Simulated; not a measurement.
(SrTiO3)2/(SrHfO3)5 cubic perovskite (001) superlattice on KTaO3 (SrHfO3 held in this type, which need not be the stable form; untilted and non-polar, as the cell's symmetry holds it, where a distortion can lie lower), space group P4/mmm.

```yaml
crystal:
  lattice:
    - [4.02460, 0.00000, 0.00000]
    - [0.00000, 4.02460, 0.00000]
    - [0.00000, 0.00000, 28.82125]
  atoms:
    - { symbol: Sr, position: [0.00000, 0.00000, 0.00100] }
    - { symbol: O, position: [0.50000, 0.50000, 0.99979] }
    - { symbol: Ti, position: [0.50000, 0.50000, 0.06672] }
    - { symbol: O, position: [0.50000, 0.00000, 0.06687] }
    - { symbol: O, position: [0.00000, 0.50000, 0.06687] }
    - { symbol: Sr, position: [0.00000, 0.00000, 0.13444] }
    - { symbol: O, position: [0.50000, 0.50000, 0.13444] }
    - { symbol: Ti, position: [0.50000, 0.50000, 0.20216] }
    - { symbol: O, position: [0.50000, 0.00000, 0.20200] }
    - { symbol: O, position: [0.00000, 0.50000, 0.20200] }
    - { symbol: Sr, position: [0.00000, 0.00000, 0.26787] }
    - { symbol: O, position: [0.50000, 0.50000, 0.26908] }
    - { symbol: Hf, position: [0.50000, 0.50000, 0.34264] }
    - { symbol: O, position: [0.50000, 0.00000, 0.34247] }
    - { symbol: O, position: [0.00000, 0.50000, 0.34247] }
    - { symbol: Sr, position: [0.00000, 0.00000, 0.41500] }
    - { symbol: O, position: [0.50000, 0.50000, 0.41531] }
    - { symbol: Hf, position: [0.50000, 0.50000, 0.48841] }
    - { symbol: O, position: [0.50000, 0.00000, 0.48836] }
    - { symbol: O, position: [0.00000, 0.50000, 0.48836] }
    - { symbol: Sr, position: [0.00000, 0.00000, 0.56135] }
    - { symbol: O, position: [0.50000, 0.50000, 0.56139] }
    - { symbol: Hf, position: [0.50000, 0.50000, 0.63444] }
    - { symbol: O, position: [0.50000, 0.00000, 0.63444] }
    - { symbol: O, position: [0.00000, 0.50000, 0.63444] }
    - { symbol: Sr, position: [0.00000, 0.00000, 0.70752] }
    - { symbol: O, position: [0.50000, 0.50000, 0.70748] }
    - { symbol: Hf, position: [0.50000, 0.50000, 0.78046] }
    - { symbol: O, position: [0.50000, 0.00000, 0.78051] }
    - { symbol: O, position: [0.00000, 0.50000, 0.78051] }
    - { symbol: Sr, position: [0.00000, 0.00000, 0.85387] }
    - { symbol: O, position: [0.50000, 0.50000, 0.85356] }
    - { symbol: Hf, position: [0.50000, 0.50000, 0.92623] }
    - { symbol: O, position: [0.50000, 0.00000, 0.92640] }
    - { symbol: O, position: [0.00000, 0.50000, 0.92640] }
```

These are PBE (plane waves to 420 eV, PAW) values and carry that method's errors. Scalar-relativistic, without spin–orbit coupling; the runs are not spin-polarised; PBE gaps are too small against experiment. Its k-point mesh 6×6×1, Fermi–Dirac width 0.01 eV.

**Question.** List the levels next to the gap at Γ of this cell's own (folded) zone, from the top of the valence band (the table ends after a fixed count of bands, which can cut a degenerate set).

**Answer.** 
```tsv
band	E − E_v (eV)
v4	-0.239
v3	-0.239
v2	-0.194
v1	-0.194
c1	1.864
c2	1.945
c3	2.365
c4	2.365
```
